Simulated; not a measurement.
Start from Cu₃N (space group Pm-3m, No. 221; a = 3.765 Å).

Level of theory: PBEsol, without spin-orbit coupling.

For the base:

| Property | Result |
|---|---|
| Gap character | indirect, R → M (0.02 eV) |
| Smallest direct gap | 0.55 eV |

Perturbation: the cell is scaled by 1.0060 in all directions; the atoms relax in the strained cell.

Task: What does the calculation give for the energy relative to the base, gap character and smallest direct gap after the change?

Result: The energy goes up by 1.8 meV/atom; the gap stays indirect, R → M, and widens from 0.02 eV to 0.08 eV; the smallest direct gap rises by 0.06 eV to 0.61 eV.

No phonon test of stability was made. The final runs are not spin-polarised. The small gap of Cu3N can change with the level of theory.
